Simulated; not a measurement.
Consider BP in the zinc blende structure (space group F-43m, No. 216; a = 4.5202 Å). Axes: x, y, z lie along the cube axes.

The values are results of PBEsol, PAW, 420 eV (spin-orbit coupling left out), earlier PAW set, not measurements.

Before the change:

The pressure comes out as -0.01 GPa and the valence-band top at Γ is 0.00, 0.00, 0.00 eV.

One thing is altered: the cell is compressed by 1.63 % along z with no lateral relaxation; the atoms relax in the strained cell.

Task: Estimate the effect on the energy relative to the base, pressure, hole mass and valence-band top at Γ.

Result: The energy grows by 3.3 meV/atom; the pressure (mean of the normal stresses, compression positive) goes up by 2.87 GPa, from -0.01 GPa to 2.86 GPa; the hole mass is 0.36 mₑ along z, 0.24 mₑ across (at Γ); the valence-band top at Γ (three highest levels, from the VBM) changes from 0.00, 0.00, 0.00 eV to 0.00, -0.16, -0.16 eV.

The levels and masses belong to the bands next to the band gap. Effective masses come from finite differences of ±0.01 Å⁻¹. No phonon test of stability was made.
